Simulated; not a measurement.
Cell and atoms of amorphous Si24O50Zr:

```
CELL_PARAMETERS angstrom
     10.40539     0.00000     0.00000
      0.00000    10.40539     0.00000
      0.00000     0.00000    10.40539
ATOMIC_POSITIONS crystal
  Si 0.58950 0.00035 0.65053
  Si 0.53964 0.52242 0.30902
  Si 0.36587 0.82558 0.69831
  Si 0.30261 0.42174 0.43588
  Si 0.08207 0.80961 0.70925
  Si 0.18355 0.17885 0.55258
  Si 0.06134 0.51337 0.32098
  Si 0.83541 0.23390 0.86825
  Si 0.23077 0.85795 0.95540
  Si 0.15472 0.13015 0.96306
  Si 0.02078 0.27150 0.19060
  Si 0.48968 0.56984 0.58674
  Si 0.68125 0.10117 0.07732
  Si 0.68216 0.47899 0.80136
  Si 0.04834 0.02830 0.36739
  Si 0.75420 0.09151 0.39101
  Si 0.68398 0.85437 0.89890
  Si 0.80921 0.37001 0.33230
  Si 0.98582 0.07903 0.71178
  Si 0.09020 0.78841 0.18585
  Si 0.28710 0.30859 0.79254
  Si 0.62536 0.62493 0.04449
  Si 0.55014 0.22943 0.85528
  Si 0.89316 0.71083 0.01249
  O  0.22912 0.00353 0.01498
  O  0.58277 0.74660 0.95459
  O  0.07530 0.08516 0.83821
  O  0.22226 0.82762 0.63871
  O  0.10335 0.90907 0.28376
  O  0.16306 0.04115 0.47770
  O  0.96071 0.81889 0.10337
  O  0.05645 0.19197 0.06453
  O  0.27714 0.19719 0.67802
  O  0.66006 0.89956 0.75040
  O  0.43803 0.69047 0.66837
  O  0.44870 0.93665 0.62293
  O  0.05923 0.65703 0.26376
  O  0.10730 0.82593 0.86489
  O  0.67356 0.95987 0.01425
  O  0.86888 0.31473 0.19744
  O  0.66136 0.03472 0.51100
  O  0.17837 0.51635 0.42491
  O  0.82742 0.79177 0.89444
  O  0.54108 0.61030 0.44166
  O  0.89093 0.00983 0.39738
  O  0.77983 0.24431 0.42434
  O  0.35496 0.84343 0.85707
  O  0.25965 0.23783 0.92988
  O  0.53676 0.60215 0.17268
  O  0.99710 0.60251 0.96950
  O  0.61584 0.50618 0.94119
  O  0.05094 0.17119 0.30511
  O  0.21580 0.77198 0.08871
  O  0.80394 0.17013 0.00681
  O  0.82094 0.53188 0.77377
  O  0.19387 0.43051 0.77441
  O  0.77431 0.64208 0.09238
  O  0.02987 0.66686 0.68399
  O  0.55978 0.12481 0.74196
  O  0.40785 0.43438 0.31774
  O  0.69274 0.31219 0.82623
  O  0.03482 0.19186 0.61083
  O  0.24431 0.27762 0.44736
  O  0.55878 0.18126 0.00594
  O  0.59937 0.50029 0.67254
  O  0.84124 0.12193 0.75709
  O  0.98886 0.93011 0.66203
  O  0.92173 0.46942 0.38602
  O  0.37813 0.46146 0.56706
  O  0.44282 0.33457 0.81756
  O  0.69218 0.08978 0.23743
  O  0.67162 0.43814 0.30759
  O  0.94944 0.33302 0.86271
  O  0.10028 0.40558 0.21121
  Zr 0.01419 0.51337 0.80389
```

Methods: PBE, scalar-relativistic without spin-orbit coupling; r2SCAN, scalar-relativistic without spin-orbit coupling; HSE06, scalar-relativistic without spin-orbit coupling. Neutral PBE cell, which sets geometry, pressure and energy: sampling: a 2×2×2 Γ-centred mesh; Fermi-Dirac width 0.02 eV; no spin polarisation. Exact exchange is cut at the faces of this 10 Å cell, which leaves hybrid gaps a finite-size error.

The cell was made by melting and quenching with the CHGNet potential and then relaxed with DFT. O atoms were pushed apart during the dynamics, to hinder bonds among them. The hot cell started wider than the set density and was brought back towards it in steps. It is the lowest in DFT energy of 2 quenches. It is a model cell: composition and starting density were chosen by hand, and all elements were melted together. No dispersion term was used. The simulated quench is rapid and tends to freeze in more defects than a deposited or slowly cooled glass has. Values belong to this one cell and scatter from quench to quench. The volume was held where the preparation left it.

Give the pressure, the energy against reference phases and the spacing of the highest filled and lowest empty levels.


- Pressure on a 2×2×2 Γ-centred mesh: 0.26 GPa
- Largest force and stress component on that mesh (the relaxation ran on the zone centre alone): 0.03 eV/Å and 2.2 GPa
- Energy relative to alpha cristobalite + ZrSiO4 (I4_1/amd) (lowest mix at this level among the phases computed, not always the ambient ones): 0.135 eV/atom
- Level gap on a 2×2×2 Γ-centred mesh (PBE): 4.61 eV
- Level gap at the zone centre (PBE): 4.63 eV
- Level gap at the zone centre (r2SCAN): 5.33 eV
- Level gap at the zone centre (HSE06): 6.41 eV
- Distance between the nearest levels spread over more than a fifth of the atoms or a third of the atoms of their main element (six at least) (PBE, zone centre): 4.92 eV

At PBE and the zone centre, how localised are the states just below and above the Fermi level (participation number: the atoms over which a state spreads)?

The highest filled state is spread over 6.8 atoms' worth, largest on O58, with weights by element (charge in smoothed Voronoi cells) O 0.95, Si 0.04, Zr 0.01. The lowest empty state is spread over 40.3 atoms' worth, largest on Si16, with weights by element (charge in smoothed Voronoi cells) O 0.65, Si 0.34, Zr 0.02.

At PBE the levels at the filled edge of the gap are localised (band-tail or defect states), and the nearest spread-out levels lie 4.9 eV apart at the zone centre.

Bonds are counted up to Si-Si 2.60 Å, Si-O 1.92 Å, Si-Zr 2.93 Å, O-O 1.58 Å, O-Zr 2.65 Å, Zr-Zr 3.41 Å. Two cations that share two anions don't count as bonded, nor two that share one unless they lie closer than Si-Si 2.38 Å, Si-Zr 2.85 Å, Zr-Zr 3.32 Å.

Added carriers, by PBE, scalar-relativistic without spin-orbit coupling on the zone centre alone. Charged cells keep the cell fixed and stand in a uniform background, with no image correction, at a width of 0.01 eV; where the count is odd the moment is locked at 1 μB, unless the neutral cell bore moments. Each starts from the undistorted neutral geometry alone. PBE's self-interaction favours spread-out carriers, so it can miss traps that a hybrid finds.

What happens at PBE when the cell takes an extra electron and the atoms relax?

Relaxation lowers the charged cell by 0.05 eV. The largest moves are Si13 0.06 Å, O46 0.06 Å, O45 0.06 Å, O64 0.06 Å. The level that holds the added charge spreads over 37.1 atoms' worth, most on Si16 (weight 0.07): a carrier spread over the cell. No bond crosses its cut-off with a change of over 0.15 Å (metal-metal contacts aside). Made neutral again at that geometry, the cell lies +0.08 eV from the neutral start.

What happens at PBE when the cell takes a hole and the atoms relax?

Relaxation lowers the charged cell by 0.18 eV. The largest moves are O55 0.36 Å, O32 0.29 Å, O52 0.24 Å, O73 0.19 Å. The level that was emptied spreads over 3.5 atoms' worth, most on O55 (weight 0.38): a localised (trapped) carrier, which neighbours of that atom can share. No bond crosses its cut-off with a change of over 0.15 Å (metal-metal contacts aside). Made neutral again at that geometry, the cell lies +1.03 eV from the neutral start.
